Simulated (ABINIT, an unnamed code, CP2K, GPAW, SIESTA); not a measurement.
# CsPbBr3 (Pm-3m, 5 atoms in the cell) computed with different codes at matched settings

Self-consistent single point.

```
CELL_PARAMETERS angstrom
      6.07653     0.00000     0.00000
      0.00000     6.07653     0.00000
      0.00000     0.00000     6.07653
ATOMIC_POSITIONS crystal
  Cs 0.00000 0.00000 0.00000
  Pb 0.50000 0.50000 0.50000
  Br 0.50000 0.50000 0.00000
  Br 0.00000 0.50000 0.50000
  Br 0.50000 0.00000 0.50000
```

Shared settings, as the unnamed code writes them: kpoints.mp_grid.grid = 5 5 5; scf.occupations.method = fermi_dirac; scf.occupations.width = 0.01 eV. Potentials and cutoffs stand in the table.

```json
[
 {"code": "GPAW", "model": "PBEsol, GPAW PAW datasets PBEsol (made by gpaw-setup)", "pressure (GPa)": "-1.79", "cutoff": "600 eV"},
 {"code": "unnamed code", "model": "PBEsol, default PAW files made with PBE", "pressure (GPa)": "-1.77", "cutoff": "default"},
 {"code": "SIESTA", "model": "GGA PBEsol, numerical atomic orbitals DZP, PseudoDojo PBEsol standard norm-conserving potentials (rewritten from UPF to PSML)", "pressure (GPa)": "-2.60", "cutoff": "grid 300 Ry"},
 {"code": "ABINIT", "model": "PBEsol, PAW (JTH v2.0 PBE PAW, files made for PBE)", "pressure (GPa)": "-1.82", "cutoff": "21 Ha"},
 {"code": "CP2K", "model": "PBEsol, GPW, DZVP-MOLOPT-SR-GTH basis, GTH-PBE potentials (GTH_POTENTIALS)", "pressure (GPa)": "-1.29", "cutoff": "grid 500 Ry"}
]
```

On the unnamed code's run: spin-orbit coupling is off.

The spread over the programs that give each value: pressure within 1.31 GPa.

SIESTA and CP2K use small atom-centred bases, whose incompleteness enters pressures, forces and empty levels differently from a plane-wave cutoff. The unnamed code's pressure is given at a fixed set of plane waves, as the other plane-wave codes print theirs.

This mesh misses zone-boundary points where a band edge of such crystals can lie, so no gaps are given.

The starting cell comes from a database of computed structures (which also holds hypothetical and non-ambient phases and stackings), without a prior relaxation at this level. Its lattice was rescaled by a random factor within 2.5 % of one.

Left out of this page: Elk and FLEUR (not drawn, or without a comparable value).

Keys are those of the unnamed code.
